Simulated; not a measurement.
```
CELL_PARAMETERS angstrom
      0.00000     2.81071     2.51071
      2.81071     0.00000     2.51071
      2.81071     2.81071     0.00000
ATOMIC_POSITIONS crystal
  Zn 0.00000 0.00000 0.00000
  S  0.25000 0.25000 0.25000
```

Level of theory: PBE with spin-orbit coupling, rigid bands (plane waves, PAW). Condition of this run: biaxial stress in (001) of -4 GPa (compression positive) (the target of the relaxation). Geometry: cell and atoms relaxed with PBEsol, then loaded as said.

Task: Predict the electron conductivity mass (n e² τ/σ) at 300 K, by direction if it differs.

Result: 0.179 mₑ.

Task: What conductivity effective mass do dilute holes have at 300 K?

Result: 0.80 (x), 0.80 (y), 0.34 (z) mₑ.

Task: And the band gap?

Result: 1.84 eV at this level; semilocal functionals usually fall short of the measured gap.

Rigid bands, one relaxation time for all states, no polarons. Geometry: cell and atoms relaxed with PBEsol.
